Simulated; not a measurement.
```xyz
40
Lattice="3.0919 0.0000 0.0000 -1.5460 2.6777 0.0000 0.0000 0.0000 52.7045" Properties=species:S:1:pos:R:3 pbc="T T T"
Al     0.0000     1.7851    -0.0532
N      0.0000     1.7851     1.8464
Al     1.5460     0.8926     2.4798
N      1.5460     0.8926     4.3782
Al     0.0000     1.7851     5.0115
N      0.0000     1.7851     6.9099
Al     1.5460     0.8926     7.5434
N      1.5460     0.8926     9.4418
Al     0.0000     1.7851    10.0728
N      0.0000     1.7851    11.9688
Ga     1.5460     0.8926    12.6869
N      1.5460     0.8926    14.6483
Ga     0.0000     1.7851    15.3552
N      0.0000     1.7851    17.3174
Ga     1.5460     0.8926    18.0245
N      1.5460     0.8926    19.9868
Ga     0.0000     1.7851    20.6939
N      0.0000     1.7851    22.6561
Ga     1.5460     0.8926    23.3632
N      1.5460     0.8926    25.3254
Ga     0.0000     1.7851    26.0324
N      0.0000     1.7851    27.9946
Ga     1.5460     0.8926    28.7017
N      1.5460     0.8926    30.6639
Ga     0.0000     1.7851    31.3709
N      0.0000     1.7851    33.3331
Ga     1.5460     0.8926    34.0402
N      1.5460     0.8926    36.0024
Ga     0.0000     1.7851    36.7094
N      0.0000     1.7851    38.6716
Ga     1.5460     0.8926    39.3787
N      1.5460     0.8926    41.3410
Ga     0.0000     1.7851    42.0480
N      0.0000     1.7851    44.0104
Ga     1.5460     0.8926    44.7175
N      1.5460     0.8926    46.6800
Ga     0.0000     1.7851    47.3870
N      0.0000     1.7851    49.3494
Ga     1.5460     0.8926    50.0594
N      1.5460     0.8926    52.0295
```

Values marked by level come from PBE (plane waves to 420 eV, PAW); HSE06 (plane waves to 420 eV, PAW); HSE06 with spin-orbit coupling (plane waves to 420 eV, PAW). Geometries and values that name no level are of the first. Values not marked SOC have no spin–orbit coupling; PBE gaps are too small against experiment. Its k-point mesh 9×9×1, Fermi–Dirac width 0.01 eV. HSE06 ran on meshes of its own (6×6×1, 9×9×4); its edges and gaps are taken over the mesh and over extra points off it, mostly where PBE has its edges.

**Question.** This cell holds two materials in layers. Name them, and give its gap and band alignment.

**Answer.** A (0001) superlattice of 5 layers of AlN and 15 of GaN (both in the wurtzite type), in-plane lattice that of SiC; the cell holds Al5N20Ga15. Offsets are the edge of GaN less that of AlN.
- strain of bulk AlN held on this lattice, in plane and along the normal = -1.22 %, then +0.65 %
- strain of bulk GaN held on this lattice, in plane and along the normal = -3.92 %, then +1.81 %
- PBE gap of the superlattice over the mesh and listed points off it = 1.52 eV
- slope of the mean potential energy in AlN = +7.3 MV/cm × e
- slope of the mean potential energy in GaN = -2.2 MV/cm × e
- HSE06 gap of the superlattice over the mesh and listed points off it = 2.72 eV
- HSE06+SOC gap of the superlattice over the mesh and listed points off it = 2.72 eV
- valence offset, GaN less AlN (PBE) = +0.82 eV
- conduction offset, GaN less AlN (PBE) = -1.66 eV
- alignment (PBE) = type I (straddling)
- valence offset, GaN less AlN (HSE06 edges on the PBE line-up) = +0.90 eV
- conduction offset, GaN less AlN (HSE06 edges on the PBE line-up) = -1.67 eV
- alignment (HSE06 edges on the PBE line-up) = type I (straddling)
